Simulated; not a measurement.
Functionals compared on a constructed model of the (111) surface of fcc Ag, a pseudomorphic layer of Hf in the host's stacking (bottom of the slab: a bare face, its two planes held), in the program (plane waves, PAW). The structure was relaxed with PBE; the other rows are single points on it. Cutoff 420 eV.

Slab: 7 atoms, 14.8 Å thick at the start with caps and adatoms; k 15x15x1, smearing 0.1 eV, dipole-corrected; 2 atoms held, the rest relaxed; held to the start's symmetry, so lower structures may exist; no spin, no spin-orbit, no U. In PBE it is, or lies within 0.01 eV a 1x1 cell of, the lowest of the 2 structures of its composition computed so far; subsurface sites and larger cells were not tried. These notes are the PBE run's.

```tsv
functional	work function of the top face (eV)	rough cost of the single point
PBE	4.40	–
RPBE	(withheld)	around 18 core-seconds (rough)
```

### Question
Some entries are withheld; supply them.

### Answer

- RPBE, work function of the top face (eV): 4.25

The program is a first-principles code.
